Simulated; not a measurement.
A structure of (GaN)6/(VN)6 rock salt (001) superlattice on MgO (GaN held in this type, which need not be the stable form) off equilibrium:

```
CELL_PARAMETERS angstrom
      3.00776     0.00000     0.00000
      0.00000     3.00776     0.00000
      0.00000     0.00000    25.01122
ATOMIC_POSITIONS crystal
  Ga 0.00000 0.00000 0.00000
  N  0.50000 0.50000 0.00000
  Ga 0.50000 0.50000 0.08571
  N  0.00000 0.00000 0.08571
  Ga 0.00000 0.00000 0.17143
  N  0.50000 0.50000 0.17143
  Ga 0.50000 0.50000 0.25714
  N  0.00000 0.00000 0.25714
  Ga 0.00000 0.00000 0.34286
  N  0.50000 0.50000 0.34286
  Ga 0.50000 0.50000 0.42857
  N  0.00000 0.00000 0.42857
  V  0.00000 0.00000 0.51190
  N  0.50000 0.50000 0.51190
  V  0.50000 0.50000 0.59286
  N  0.00000 0.00000 0.59286
  V  0.00000 0.00000 0.67381
  N  0.50000 0.50000 0.67381
  V  0.50000 0.50000 0.75476
  N  0.00000 0.00000 0.75476
  V  0.00000 0.00000 0.83571
  N  0.50000 0.50000 0.83571
  V  0.50000 0.50000 0.91667
  N  0.00000 0.00000 0.91667
```

Level of theory: PBE (plane waves to 420 eV, PAW). Scalar-relativistic, without spin–orbit coupling; the runs are not spin-polarised. Its k-point mesh 12×12×2, Fermi–Dirac width 0.05 eV.

### Question
What forces act on the atoms (eV/Å, in the order given), and what is the pressure?

### Answer
```json
[
 {"atom": "Ga1", "Fx": "0.000", "Fy": "0.000", "Fz": "0.620"},
 {"atom": "N2", "Fx": "0.000", "Fy": "0.000", "Fz": "0.149"},
 {"atom": "Ga3", "Fx": "0.000", "Fy": "0.000", "Fz": "0.254"},
 {"atom": "N4", "Fx": "0.000", "Fy": "0.000", "Fz": "-0.231"},
 {"atom": "Ga5", "Fx": "0.000", "Fy": "0.000", "Fz": "0.111"},
 {"atom": "N6", "Fx": "0.000", "Fy": "0.000", "Fz": "-0.137"},
 {"atom": "Ga7", "Fx": "0.000", "Fy": "0.000", "Fz": "-0.111"},
 {"atom": "N8", "Fx": "0.000", "Fy": "0.000", "Fz": "0.137"},
 {"atom": "Ga9", "Fx": "0.000", "Fy": "0.000", "Fz": "-0.254"},
 {"atom": "N10", "Fx": "0.000", "Fy": "0.000", "Fz": "0.231"},
 {"atom": "Ga11", "Fx": "0.000", "Fy": "0.000", "Fz": "-0.620"},
 {"atom": "N12", "Fx": "0.000", "Fy": "0.000", "Fz": "-0.149"},
 {"atom": "V13", "Fx": "0.000", "Fy": "0.000", "Fz": "1.882"},
 {"atom": "N14", "Fx": "0.000", "Fy": "0.000", "Fz": "-0.866"},
 {"atom": "V15", "Fx": "0.000", "Fy": "0.000", "Fz": "-0.289"},
 {"atom": "N16", "Fx": "0.000", "Fy": "0.000", "Fz": "-0.007"},
 {"atom": "V17", "Fx": "0.000", "Fy": "0.000", "Fz": "0.092"},
 {"atom": "N18", "Fx": "0.000", "Fy": "0.000", "Fz": "0.018"},
 {"atom": "V19", "Fx": "0.000", "Fy": "0.000", "Fz": "-0.092"},
 {"atom": "N20", "Fx": "0.000", "Fy": "0.000", "Fz": "-0.018"},
 {"atom": "V21", "Fx": "0.000", "Fy": "0.000", "Fz": "0.289"},
 {"atom": "N22", "Fx": "0.000", "Fy": "0.000", "Fz": "0.007"},
 {"atom": "V23", "Fx": "0.000", "Fy": "0.000", "Fz": "-1.882"},
 {"atom": "N24", "Fx": "0.000", "Fy": "0.000", "Fz": "0.866"}
]
```

Pressure: -4.73 GPa.
